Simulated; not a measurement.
**Lattice parameter a of GeS2 (I-42d, No. 122; start mp-7582) at several levels of theory**

No measured value is used here.

Put these levels in order of the lattice parameter a that they give for GeS2 (I-42d, No. 122; start mp-7582), smallest first: LDA, PBE, PBE-D3(BJ), PBE-D4, PBEsol.

LDA (5.371 Å), PBE-D4 (5.430 Å), PBE-D3(BJ) (5.457 Å), PBEsol (5.596 Å), PBE (5.802 Å)

LDA, PBEsol, PBE-D4, PBE-D3(BJ), PBE: the relaxation could not lower the start's symmetry, so the cell can be a saddle point above a distorted one. The program's density-functional and Hartree–Fock values are scalar-relativistic unless marked +SOC, with PAW data made under PBE.

A start named mp-… is a Materials Project structure, which can be a computed phase never made.
